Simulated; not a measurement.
Starting geometry of a relaxation of a model of amorphous In48Zn24O96, as a machine-learned potential (CHGNet) left it. It is a model cell: composition and starting density were chosen by hand, and all elements were melted together.

```
CELL_PARAMETERS angstrom
     13.13474     0.00000     0.00000
      0.00000    13.13474     0.00000
      0.00000     0.00000    13.13474
ATOMIC_POSITIONS crystal
  In 0.77681 0.46208 0.02201
  In 0.15503 0.62273 0.68267
  In 0.52425 0.61328 0.12225
  In 0.81569 0.57089 0.26961
  In 0.00631 0.96931 0.44638
  In 0.36113 0.97467 0.07012
  In 0.56053 0.38651 0.01974
  In 0.13341 0.09519 0.04092
  In 0.81900 0.90673 0.64314
  In 0.62615 0.73078 0.32300
  In 0.41074 0.68333 0.50615
  In 0.48803 0.30817 0.76502
  In 0.14604 0.93774 0.23647
  In 0.40103 0.81059 0.28619
  In 0.89562 0.17334 0.62386
  In 0.58281 0.90357 0.52236
  In 0.84616 0.93806 0.24488
  In 0.80696 0.26149 0.85732
  In 0.98473 0.28733 0.09101
  In 0.30272 0.09484 0.81946
  In 0.99660 0.02409 0.84230
  In 0.00793 0.43348 0.86028
  In 0.76009 0.52564 0.50833
  In 0.59763 0.87481 0.07099
  In 0.64756 0.09894 0.69076
  In 0.42317 0.59577 0.75046
  In 0.95254 0.41605 0.63133
  In 0.11049 0.23955 0.49240
  In 0.44729 0.47927 0.31040
  In 0.56280 0.10745 0.96051
  In 0.71445 0.49040 0.78259
  In 0.85771 0.07772 0.05456
  In 0.11281 0.79436 0.87617
  In 0.31605 0.81727 0.69975
  In 0.52679 0.16749 0.45445
  In 0.59414 0.02383 0.24955
  In 0.33030 0.29684 0.99284
  In 0.46381 0.23044 0.20789
  In 0.19115 0.31209 0.23952
  In 0.23982 0.39483 0.73466
  In 0.49760 0.90590 0.81165
  In 0.66482 0.33405 0.32492
  In 0.50490 0.44524 0.56749
  In 0.94359 0.63940 0.02115
  In 0.64743 0.71005 0.67397
  In 0.20301 0.81512 0.45406
  In 0.75858 0.88663 0.87695
  In 0.27450 0.08566 0.36912
  Zn 0.64418 0.66680 0.93432
  Zn 0.77491 0.74606 0.13427
  Zn 0.25067 0.44710 0.47134
  Zn 0.05453 0.51887 0.24878
  Zn 0.37835 0.72204 0.96793
  Zn 0.69863 0.31059 0.58404
  Zn 0.72361 0.22840 0.12431
  Zn 0.03324 0.73686 0.24031
  Zn 0.22695 0.72576 0.11090
  Zn 0.20545 0.55517 0.94003
  Zn 0.32153 0.48968 0.12120
  Zn 0.07687 0.22114 0.76857
  Zn 0.90503 0.36006 0.41081
  Zn 0.23217 0.59375 0.31386
  Zn 0.89161 0.68527 0.80528
  Zn 0.33173 0.23322 0.59037
  Zn 0.38081 0.99499 0.57956
  Zn 0.99103 0.14993 0.28266
  Zn 0.04244 0.82243 0.64439
  Zn 0.14786 0.03768 0.62413
  Zn 0.81884 0.77490 0.44426
  Zn 0.75958 0.09095 0.43346
  Zn 0.03225 0.60187 0.45772
  Zn 0.99156 0.87562 0.04641
  O  0.44641 0.37548 0.90573
  O  0.75387 0.58297 0.65484
  O  0.02778 0.70049 0.74754
  O  0.13349 0.33209 0.84214
  O  0.92279 0.50422 0.50146
  O  0.47439 0.45577 0.14778
  O  0.63513 0.00722 0.40199
  O  0.07221 0.83943 0.34883
  O  0.52339 0.74091 0.01471
  O  0.22372 0.70998 0.95586
  O  0.35910 0.62919 0.08562
  O  0.22813 0.34374 0.57342
  O  0.24096 0.03738 0.14703
  O  0.01162 0.27391 0.37182
  O  0.69462 0.37749 0.90152
  O  0.74575 0.64491 0.40499
  O  0.13931 0.51014 0.40132
  O  0.41065 0.01067 0.92132
  O  0.14514 0.08734 0.76280
  O  0.72985 0.16311 0.98189
  O  0.91672 0.85185 0.52036
  O  0.68596 0.64612 0.19621
  O  0.87476 0.96770 0.94197
  O  0.51219 0.79018 0.42553
  O  0.31407 0.66382 0.63985
  O  0.78667 0.05957 0.57777
  O  0.27964 0.09801 0.53908
  O  0.47055 0.27547 0.56070
  O  0.68716 0.37052 0.13199
  O  0.08196 0.48166 0.70200
  O  0.06653 0.39605 0.17922
  O  0.52651 0.05050 0.57723
  O  0.09194 0.19348 0.16936
  O  0.84652 0.31598 0.54725
  O  0.28600 0.92365 0.34015
  O  0.34547 0.85008 0.54337
  O  0.55392 0.85639 0.23121
  O  0.03343 0.27747 0.63257
  O  0.72156 0.78468 0.00054
  O  0.30513 0.70814 0.37935
  O  0.39094 0.50925 0.46291
  O  0.11105 0.69682 0.54201
  O  0.74538 0.22224 0.70791
  O  0.40413 0.44116 0.69728
  O  0.95695 0.92721 0.72128
  O  0.29129 0.45931 0.26738
  O  0.92999 0.16603 0.78567
  O  0.99398 0.14916 0.98239
  O  0.50367 0.32988 0.33291
  O  0.60879 0.94910 0.92338
  O  0.59205 0.61341 0.80253
  O  0.87102 0.40719 0.77106
  O  0.51462 0.02094 0.10451
  O  0.09816 0.95215 0.94821
  O  0.43964 0.11053 0.32853
  O  0.96373 0.61860 0.31875
  O  0.72524 0.98278 0.14616
  O  0.23366 0.24187 0.38009
  O  0.87512 0.53573 0.12376
  O  0.88407 0.04823 0.35847
  O  0.91783 0.75739 0.13906
  O  0.63868 0.42971 0.47435
  O  0.36887 0.97522 0.72845
  O  0.52013 0.61494 0.60406
  O  0.54784 0.15977 0.80531
  O  0.77155 0.81635 0.30653
  O  0.49001 0.63903 0.28130
  O  0.32018 0.26745 0.15488
  O  0.25895 0.54843 0.79716
  O  0.79654 0.42447 0.33436
  O  0.14496 0.63405 0.20142
  O  0.11431 0.82609 0.13057
  O  0.61312 0.38998 0.68799
  O  0.33340 0.24045 0.74504
  O  0.02695 0.10204 0.54426
  O  0.10847 0.05642 0.34224
  O  0.53803 0.83729 0.67067
  O  0.96438 0.77086 0.93294
  O  0.49936 0.23187 0.04528
  O  0.34607 0.83078 0.13481
  O  0.62437 0.18683 0.23263
  O  0.71184 0.81283 0.55209
  O  0.90277 0.35557 0.97119
  O  0.67852 0.22079 0.44847
  O  0.05445 0.55275 0.94849
  O  0.62560 0.54044 0.01519
  O  0.81949 0.58665 0.90323
  O  0.40978 0.75715 0.82269
  O  0.12431 0.91601 0.54846
  O  0.86759 0.19794 0.16673
  O  0.77965 0.77573 0.76131
  O  0.17087 0.84648 0.74122
  O  0.25584 0.16049 0.95653
  O  0.96501 0.98673 0.15121
  O  0.70560 0.96647 0.74681
  O  0.24789 0.43208 0.01252
```

Computed with PBE, scalar-relativistic without spin-orbit coupling (plane waves to 420 eV, PAW). Sampling: the zone centre alone; Fermi-Dirac width 0.02 eV; no spin polarisation. One k-point is coarse where levels lie close to the Fermi energy, as here: forces can move by some tenths of an eV/Å on a denser mesh. The cell may change its volume and shape.

Cut-offs for bonds: In-In 3.12 Å, In-Zn 2.90 Å, In-O 2.58 Å, Zn-Zn 2.68 Å, Zn-O 2.40 Å, O-O 1.58 Å. Two cations that share two anions don't count as bonded, nor two that share one unless they lie closer than In-In 3.04 Å, In-Zn 2.82 Å, Zn-Zn 2.61 Å.

Problem. What does the relaxation do?

Solution. The energy falls by 11 meV/atom in 22 steps, and the largest force component goes from 0.34 to 0.019 eV/Å. The calculation finished and met its thresholds. The cell leaves its cubic shape: its vectors become (12.842, -0.242, 0.042), (-0.242, 13.297, -0.035) and (0.042, -0.035, 13.392) Å. The volume changes by +0.9 %, to 2286.1 Å³ (the energy change holds a step of up to some meV/atom where a fresh plane-wave basis is taken at the new cell). Stress components of up to 0.0 GPa stay. Mean coordination at one set of cut-offs (metal atoms count anions alone where O, N, F or Cl are present): In 5.35 to 5.27, Zn 4.25 to 4.08, O 3.74 to 3.66.

Problem. How do the atoms move (Å, apart from the cell's own change and a common shift)?

Solution. 
```tsv
atom	dx	dy	dz
Zn63	-0.39	-0.24	-0.75
In44	0.03	0.04	-0.77
O164	0.16	-0.69	0.00
Zn52	-0.16	0.16	-0.64
O138	-0.25	0.38	0.48
O133	-0.18	0.44	0.43
O131	0.01	0.53	-0.34
Zn50	0.26	-0.42	-0.38
O75	-0.36	0.00	-0.36
In33	0.32	0.30	0.17
O126	0.31	0.21	-0.14
O150	0.28	0.23	0.15
In11	0.02	-0.31	-0.17
Zn65	-0.19	0.17	0.23
In16	-0.32	-0.08	0.06
O159	-0.02	-0.07	-0.32
In34	0.30	-0.09	-0.08
O79	-0.27	0.08	0.06
O149	-0.26	-0.09	0.06
O167	-0.26	-0.05	0.07
In42	0.09	-0.15	0.20
In2	-0.09	0.24	-0.03
O101	0.13	0.09	-0.20
O157	0.11	-0.04	-0.22
O154	-0.22	0.05	0.10
O108	0.02	0.24	0.02
Zn69	-0.13	0.09	0.19
Zn51	0.06	-0.22	-0.05
In40	-0.04	0.18	-0.14
Zn67	-0.21	0.07	0.06
Zn72	0.00	-0.02	0.23
In17	0.07	-0.21	0.01
O89	0.05	-0.15	0.15
O121	0.11	0.09	-0.16
O146	0.11	-0.19	0.02
O113	0.10	-0.18	-0.07
In35	0.02	-0.21	0.03
O136	0.10	-0.15	-0.12
O134	0.14	-0.11	0.11
Zn70	0.00	-0.20	0.05
O128	0.04	-0.14	-0.15
O160	0.05	0.11	0.16
O163	-0.20	0.03	-0.02
O93	-0.07	0.05	0.18
O111	0.12	-0.11	-0.10
O117	-0.11	0.10	0.12
In24	0.16	-0.06	0.08
In9	-0.16	0.06	0.07
O142	0.06	-0.06	-0.16
O139	0.11	-0.14	0.04
In43	0.01	-0.18	-0.03
In45	-0.18	0.02	-0.01
O122	0.04	-0.05	0.16
O97	0.11	-0.05	-0.13
O135	-0.07	-0.03	0.16
O102	0.09	0.10	-0.11
Zn62	-0.12	-0.07	0.09
In1	0.08	0.07	-0.13
O100	0.07	-0.11	-0.10
Zn58	0.15	0.06	-0.05
O127	-0.11	0.12	0.00
O156	0.07	-0.12	0.08
O114	0.04	-0.03	-0.15
O130	-0.03	0.15	0.03
O76	0.08	0.06	-0.11
Zn71	0.06	-0.08	-0.11
O137	0.03	-0.03	0.14
O161	-0.07	-0.01	0.13
In12	0.01	-0.07	0.13
In8	0.03	0.03	0.14
Zn49	-0.12	0.01	-0.08
In41	0.02	0.07	0.12
O141	0.09	0.11	-0.01
Zn68	-0.12	0.08	-0.01
In20	-0.03	-0.04	0.13
In39	-0.09	0.08	0.07
O90	-0.01	0.03	0.14
O81	0.08	-0.04	0.10
In22	0.03	-0.08	-0.11
O166	0.08	0.11	-0.01
In13	0.09	-0.02	0.10
In21	0.01	0.10	0.08
In31	-0.07	-0.09	-0.07
In48	-0.02	0.11	0.06
O82	0.02	0.04	0.12
In36	0.13	-0.02	0.01
O124	0.03	-0.05	-0.11
In29	-0.01	-0.06	-0.11
O96	-0.06	-0.11	-0.01
O152	0.00	0.01	0.12
In30	0.04	0.00	0.12
O125	0.07	0.01	0.10
O99	-0.10	0.08	0.00
O104	-0.05	-0.04	0.10
O129	0.08	-0.08	0.04
In14	-0.03	0.07	0.10
In26	0.00	-0.08	-0.09
O103	-0.05	0.02	-0.10
O140	-0.03	0.11	0.04
O78	-0.03	0.03	-0.11
Zn55	0.01	0.12	0.01
Zn64	0.04	-0.02	0.11
O94	0.10	0.05	0.03
O118	-0.07	0.06	-0.06
In6	0.05	-0.02	0.10
In37	-0.06	0.06	0.08
O165	-0.06	0.09	0.02
O123	-0.09	-0.05	-0.05
In23	0.02	0.10	0.04
O132	0.00	-0.11	-0.03
In46	0.01	0.03	0.10
O153	0.09	0.00	0.06
In25	-0.09	-0.01	0.06
O84	0.06	-0.08	0.04
O143	0.02	0.08	0.06
In27	0.07	-0.01	-0.08
O98	-0.08	-0.03	0.05
O106	0.07	-0.05	-0.06
O116	0.00	-0.10	-0.01
O158	0.06	0.06	-0.05
O80	-0.06	0.04	0.07
Zn61	0.05	0.07	-0.04
O151	0.05	0.02	0.07
Zn60	0.07	0.02	-0.05
O74	0.04	0.06	0.06
O144	0.03	0.02	0.08
Zn56	-0.04	0.03	0.07
O145	-0.02	-0.09	0.00
O168	-0.06	0.04	-0.05
O107	0.00	0.02	0.08
Zn53	0.07	-0.02	0.04
In10	0.04	0.07	-0.02
In32	-0.02	-0.04	0.06
O147	-0.07	0.00	-0.02
Zn59	-0.07	0.01	-0.02
O105	0.00	0.06	0.04
Zn54	0.05	-0.05	-0.01
Zn57	0.04	0.02	0.05
O155	0.05	0.03	-0.05
O120	0.05	-0.01	0.04
In3	0.06	-0.01	0.03
O87	0.00	0.00	-0.07
In19	0.00	-0.03	-0.05
O91	-0.01	0.03	-0.05
In15	-0.03	0.01	0.05
O73	-0.01	-0.03	0.05
O88	0.05	0.02	0.02
Zn66	-0.03	-0.04	-0.01
In5	-0.03	-0.03	0.04
In28	-0.05	-0.01	-0.02
O85	0.03	0.00	0.05
O119	0.01	0.04	0.03
O95	0.02	0.04	0.04
O92	0.04	0.02	0.03
O112	-0.04	-0.02	0.01
In4	-0.04	-0.01	0.01
In7	0.04	0.03	0.00
O86	-0.03	-0.03	-0.03
In18	-0.03	-0.03	0.00
O148	0.03	0.00	0.03
O109	0.01	-0.02	0.02
O110	0.03	0.00	0.00
O115	-0.01	-0.02	-0.02
O77	-0.01	-0.01	-0.02
O162	-0.01	0.01	-0.02
In47	0.02	0.00	-0.01
In38	0.00	-0.02	0.00
O83	0.00	-0.01	0.02
```
